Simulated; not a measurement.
Step 6 of a relaxation of a melt-quenched model of amorphous Si₂₄O₅₁B₂. It is a model cell: composition and starting density were chosen by hand, and all elements were melted together.

```
B2O51Si24
1.0
   10.16885    -0.10716     0.00211
   -0.10716    10.78961     0.16375
    0.00211     0.16375    10.48349
Si O B
24 51 2
Direct
  0.22683   0.33154   0.94551
  0.77926   0.35216   0.57091
  0.67593   0.86604   0.92947
  0.75863   0.53673   0.80305
  0.92516   0.12798   0.60139
  0.55577   0.12002   0.92634
  0.92068   0.75875   0.77630
  0.11245   0.55158   0.10706
  0.22627   0.66629   0.35411
  0.42602   0.94532   0.58995
  0.64860   0.41139   0.32642
  0.65200   0.91851   0.20257
  0.87931   0.95692   0.36034
  0.64594   0.13342   0.66837
  0.80735   0.45294   0.09070
  0.68405   0.21528   0.14651
  0.11484   0.82103   0.97910
  0.35843   0.47982   0.70864
  0.29027   0.06104   0.04748
  0.04262   0.79492   0.51471
  0.36296   0.91590   0.28989
  0.97433   0.01527   0.09398
  0.50541   0.70977   0.76536
  0.41137   0.49533   0.48526
  0.12400   0.67446   0.47482
  0.30368   0.38141   0.81686
  0.30446   0.02252   0.65879
  0.80148   0.09768   0.70027
  0.53959   0.79337   0.88935
  0.95445   0.51632   0.10426
  0.77373   0.42579   0.70341
  0.49825   0.43443   0.37433
  0.37862   0.61191   0.78323
  0.91987   0.27751   0.56703
  0.91436   0.10719   0.97723
  0.30898   0.03305   0.20394
  0.25498   0.80137   0.28283
  0.81849   0.30053   0.11269
  0.64183   0.62949   0.75381
  0.65874   0.24957   0.56589
  0.22957   0.92574   0.98439
  0.66703   0.01449   0.90815
  0.14665   0.68168   0.02973
  0.56567   0.01956   0.60544
  0.05991   0.81054   0.83306
  0.90080   0.61089   0.80469
  0.70413   0.49598   0.20290
  0.92662   0.77548   0.62093
  0.11255   0.10490   0.06846
  0.14650   0.89676   0.56719
  0.75622   0.43607   0.44060
  0.30602   0.21731   0.00949
  0.45744   0.80493   0.64840
  0.73659   0.89291   0.33254
  0.74030   0.48669   0.95167
  0.43434   0.03610   0.97943
  0.16394   0.56819   0.25352
  0.97850   0.84364   0.38151
  0.19712   0.44264   0.04238
  0.36828   0.62376   0.41137
  0.38915   0.94738   0.43852
  0.79950   0.82918   0.84095
  0.50200   0.87532   0.22865
  0.88579   0.05025   0.47603
  0.07764   0.27162   0.90790
  0.27444   0.45727   0.57232
  0.07398   0.08944   0.65160
  0.93058   0.04067   0.23646
  0.70487   0.83979   0.08218
  0.55544   0.18502   0.78386
  0.68167   0.06555   0.16960
  0.49773   0.48071   0.62010
  0.59178   0.23342   0.02115
  0.99204   0.87127   0.06751
  0.63368   0.26826   0.28071
  0.17286   0.00493   0.62701
  0.03293   0.17233   0.97544
```

These are PBE, scalar-relativistic without spin-orbit coupling (plane waves to 420 eV, PAW) values and carry that method's errors. Sampling: the zone centre alone; Fermi-Dirac width 0.02 eV; no spin polarisation.

### Question
What forces act on the atoms?

### Answer

```tsv
atom	Fx	Fy	Fz
Si1	-0.06	-0.10	0.10
Si2	-0.02	0.01	0.01
Si3	-0.04	0.06	0.02
Si4	-0.01	-0.03	-0.01
Si5	0.03	0.01	0.13
Si6	-0.01	-0.02	0.03
Si7	-0.04	-0.05	-0.02
Si8	-0.01	-0.01	0.01
Si9	0.01	0.04	-0.01
Si10	0.06	-0.01	-0.06
Si11	-0.03	0.02	0.05
Si12	-0.03	0.02	-0.03
Si13	0.03	-0.02	-0.01
Si14	0.01	0.01	-0.02
Si15	0.01	0.03	-0.02
Si16	-0.01	-0.09	-0.03
Si17	0.03	-0.02	0.03
Si18	0.01	0.02	0.00
Si19	0.20	-0.06	0.04
Si20	0.01	-0.01	0.01
Si21	-0.03	0.02	0.04
Si22	0.04	-0.11	0.16
Si23	0.02	0.01	0.01
Si24	0.02	0.00	-0.04
O25	-0.02	-0.02	0.02
O26	-0.01	-0.02	-0.01
O27	-0.03	-0.02	-0.01
O28	0.00	-0.01	0.00
O29	-0.01	-0.01	-0.01
O30	0.00	-0.02	0.00
O31	0.05	0.04	0.00
O32	0.00	0.03	0.00
O33	0.00	-0.01	0.01
O34	0.02	0.01	-0.02
O35	0.07	0.03	0.07
O36	-0.03	0.01	-0.03
O37	-0.02	-0.02	0.03
O38	0.02	0.00	0.00
O39	0.00	0.01	0.01
O40	-0.02	-0.01	-0.01
O41	-0.06	0.05	0.00
O42	0.03	-0.02	0.01
O43	-0.01	0.01	-0.01
O44	-0.02	-0.01	0.00
O45	0.01	0.02	-0.03
O46	0.02	0.03	0.03
O47	0.01	0.01	-0.03
O48	0.02	0.02	0.00
O49	-0.15	-0.04	0.06
O50	-0.01	0.01	-0.09
O51	0.01	0.00	0.00
O52	-0.09	-0.02	0.02
O53	0.02	-0.02	0.02
O54	-0.01	0.01	0.03
O55	-0.01	-0.03	0.00
O56	0.01	-0.01	0.00
O57	0.00	0.00	0.01
O58	-0.02	-0.02	0.00
O59	0.03	0.02	-0.04
O60	0.00	0.01	0.01
O61	0.05	-0.01	0.01
O62	0.04	-0.01	0.00
O63	0.00	-0.01	-0.04
O64	0.02	-0.01	-0.03
O65	-0.05	0.04	-0.06
O66	0.01	0.00	0.02
O67	-0.02	0.00	-0.02
O68	-0.03	-0.01	-0.02
O69	0.01	0.00	-0.01
O70	-0.02	0.00	-0.01
O71	-0.02	0.01	0.00
O72	-0.02	0.00	0.00
O73	0.01	0.04	0.00
O74	-0.02	0.02	-0.02
O75	0.01	-0.01	0.01
B76	-0.07	0.04	0.06
B77	0.09	0.19	-0.31
```
(forces in eV/Å)
